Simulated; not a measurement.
Start from Se (space group P3_121, No. 152; made of chains).

```
CELL_PARAMETERS angstrom
      4.53455     0.00000     0.00000
     -2.26727     3.92703     0.00000
      0.00000     0.00000     5.04146
ATOMIC_POSITIONS crystal
  Se 0.21814 0.00000 0.83333
  Se 0.00000 0.21814 0.16667
  Se 0.78186 0.78186 0.50000
```

The other end (x = 1) is Te (space group P3_121, No. 152; made of chains): 35.12 Å³/atom, gap 0.23 eV.

Method: PBE, no spin-orbit coupling.

Te replaces a fraction x of Se; each row is one arrangement (x, atoms in the cell, starting space group or random), fully relaxed.

One change was made to it. Results:

```json
[
 {"quantity": "shortest interatomic distance", "base": "2.400 Å", "after": "2.644 Å"}
]
```

Question: Which of these changes matches the shifts?
(A) x(Te) = 0.5, 6 atoms, P1
(B) x(Te) = 0.333, 6 atoms, C2 (arrangement A)
(C) x(Te) = 0.667, 6 atoms, P1

Answer: C, x(Te) = 0.667, 6 atoms, P1. The shortest distance in pure Se is the Se–Se bond. With four Se among six atoms, or three Se shared between two chains of three atoms per turn, some Se atoms must still be bonded to each other, which keeps a short bond near that of pure Se. Only with two Se among six can every Se have Te neighbours alone, so that the shortest bond is the longer Se–Te one.

These are small ordered cells, not random alloys; other orderings at the same x differ. With Te present, leaving out spin-orbit coupling can change the band edges. No phonon test of stability was made. No dispersion term is included, though the crystal is made of layers, chains or molecules, so its spacings can come out too wide. A zero or small gap of Te can be the functional's error rather than a property of the material.
